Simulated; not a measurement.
Consider the following.

```yaml
crystal:
  lattice:
    - [-0.01803, 2.68237, 2.68237]
    - [2.68237, -0.01803, 2.68237]
    - [2.68237, 2.68237, -0.01803]
  atoms:
    - { symbol: Zn, position: [0.99938, 0.99938, 0.99938] }
    - { symbol: S, position: [0.25062, 0.25062, 0.25062] }
```

These are r2SCAN with spin-orbit coupling, rigid bands (plane waves, PAW) values and carry that method's errors. Condition of this run: uniaxial stress along [111] of 1 GPa (compression positive) (the target of the relaxation). How the cell was made: cell and atoms relaxed with r2SCAN, then loaded as said.

Problem. The stress makes the hole conductivity depend strongly on direction. What conductivity effective mass do dilute holes have at 300 K, taken from the conductivity averaged over directions?

Solution. 0.76 mₑ.

Problem. What conductivity effective mass do dilute electrons have at 300 K?

Solution. 0.21 mₑ.

Problem. And the band gap?

Solution. 2.67 eV at this level; semilocal functionals usually fall short of the measured gap.

Rigid bands, one relaxation time for all states, no polarons.
